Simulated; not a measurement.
# Be2C: energy against volume

Be2C (antifluorite, Fm-3m, 6.675 Å³/atom at rest, cube axes along x, y and z) under an equal strain ε along all three axes. PBEsol in a plane-wave DFT program (PAW, default set), 420 eV, 13×13×13 Γ-centred mesh, Fermi-Dirac smearing 0.05 eV; ions are relaxed within the symmetry of each cell.

Here V stands for volume and E for E less E0.

| volume (Å³/atom) | E less E0 (meV/atom) | pressure (GPa) |
|---|---|---|
| 6.092 | ? | ? |
| 6.282 | 16.24 | 13.86 |
| 6.379 | 9.02 | 10.10 |
| 6.477 | 3.95 | 6.55 |
| 6.575 | 0.97 | 3.18 |
| 6.675 | 0.00 | 0.01 |
| 6.776 | 0.94 | -2.99 |
| 6.877 | 3.75 | -5.83 |
| 6.980 | 8.36 | -8.50 |
| 7.083 | 14.67 | -11.02 |

Question: Fit E against V with the third-order Birch-Murnaghan form, a cubic in V^(-2/3), and predict the withheld value at V = 6.092.

Answer: With u = V^(-2/3) - 0.282, the rows have u = 0.011721, 0.008736, 0.005796, 0.002929, 0.000076, -0.002734, -0.005475, -0.008202, -0.010863. Least squares gives E = -0.008 - 16.18·u + 121336·u² - 142564·u³. Residuals (row less fit): -0.002, 0.004, 0.003, -0.012, 0.009, -0.006, 0.009, -0.006, 0.001; standard error 0.009 (degrees of freedom: 5). Its minimum lies at u = 0.000067, so V0 = (0.282067)^(-3/2) = 6.675. There d²E/du² = 242600, so B0 = (4/9) × 6.675^(-7/3) × 242600 × 0.160218 = 206 GPa (the last factor turns the table's units into GPa). At the withheld row, u = 0.017797, so E = -0.008 - 16.18 × 0.017797 + 121336 × 0.017797² - 142564 × 0.017797³ = 37.332 meV/atom. The calculation gives 37.47 meV/atom, 0.138 meV/atom above the prediction (0.4 % of the range of E in the table). The row lies outside the fitted rows, so this is an extrapolation. From the scatter of the fitted rows alone, a prediction at this place has a standard error of 0.043 meV/atom, so the miss is 3.2 times that. The fit uses the volumes as rounded in the table, which adds to both the scatter and the miss.

Other structures, which can take over under pressure, weren't tried. Rows are the converged runs of the series near zero and its far end; series whose fitted rows scatter by over a few per cent of the range, as at a crossing or softening among them, aren't shown in this form.
